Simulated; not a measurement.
## Response to strain in HfO2

Consider HfO2 (space group Pca2_1, No. 29; a = 5.2472 Å, b = 5.0306 Å, c = 5.0598 Å). Axes: x, y, z lie along a, b, c of the conventional cell.

Strains are applied to the cell and any free atomic positions relax; under biaxial strain the out-of-plane vector relaxes too; under stress the whole cell relaxes.

Computed with r2SCAN, PAW, 500 eV (scalar-relativistic without spin-orbit coupling), earlier PAW set.

Notes on the quantities. energy relative to the base: free energy F. Band edges given as k = (…) are points of the 5 × 5 × 5 mesh, so the true extremum may lie nearby.

| variant | gap character | volume per atom | energy relative to the base |
|---|---|---|---|
| base | indirect, Γ → k = (0.200, 0.400, 0.400) in the run's primitive reciprocal basis | 11.13 Å³ | 0 meV/atom |
| biaxial strain −2.03 %, plane normal [001], relaxed out of plane | indirect, Γ → k = (0.200, 0.400, 0.400) along a*, b*, c*, as in the base | 10.82 Å³ | +14 meV/atom |
| biaxial strain +2.05 %, plane normal [001], relaxed out of plane | indirect, Γ → k = (0.200, 0.400, 0.400) along a*, b*, c*, as in the base | 11.47 Å³ | +13 meV/atom |
| isotropic strain −3.29 % | indirect, Γ → Y | 10.07 Å³ | +84 meV/atom |
| uniaxial strain ε_zz = −5.99 % | direct at Y | 10.46 Å³ | +49 meV/atom |
| uniaxial strain ε_zz = +4.83 % | indirect, Γ → k = (0.200, 0.400, 0.400) in the run's primitive reciprocal basis | 11.67 Å³ | +32 meV/atom |
| uniaxial stress, 8 GPa tension along z | indirect, Γ → k = (0.200, 0.400, 0.400) in the run's primitive reciprocal basis | 11.27 Å³ | +6.2 meV/atom |

Spin-orbit coupling, missing from the scalar runs, can matter with Hf. Stability under load was not tested beyond the relaxation. This is not the structure that HfO2 has at room temperature and ambient pressure.
